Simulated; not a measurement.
Take SrTiO3 in the cubic perovskite structure (space group Pm-3m, No. 221; a = 3.9365 Å) as the base. Axes: x, y, z lie along the cube axes.

The change: uniaxial stress, 0.5 GPa tension along x, with the cell and atoms free to relax against it.

Levels (PAW): PBE (420 eV, without spin-orbit coupling); PBE+SOC (420 eV, noncollinear with spin-orbit coupling).

The geometry is relaxed with PBE.

| Item | Result |
|---|---|
| PBE smallest direct gap | 2.20 eV |
| PBE lowest conduction level above the VBM at special points | Γ 1.84 eV; X 1.99 eV; Z 1.99 eV; R 3.67 eV |
| PBE pressure | -0.17 GPa |

Q: Predict the smallest direct gap, lowest conduction level above the VBM at special points and pressure from PBE+SOC.

A: The smallest direct gap falls by 0.03 eV (2.20 eV → 2.17 eV); the lowest conduction level above the VBM at special points goes from Γ 1.84 eV; X 1.99 eV; Z 1.99 eV; R 3.67 eV to Γ 1.82 eV; X 1.99 eV; Z 1.99 eV; R 3.66 eV; the pressure is still -0.17 GPa.

Single points use the geometry relaxed with PBE. Differences between runs with and without spin-orbit coupling are approximate. Load acts through the strain it causes; cell and atoms are relaxed under it. Beyond what the load breaks, stability against distortions was not tested. The runs without spin-orbit coupling are not spin-polarised. Many cubic perovskites are stable only at high temperature; tilts and polar distortions were not tested. Labels are those of the tetragonal cell under load, with its unique axis along x: Z is (½, 0, 0), X is (0, 0, ½) and R is (½, 0, ½), which is an M point of the cubic cell. The cubic cell's R point is called A here.
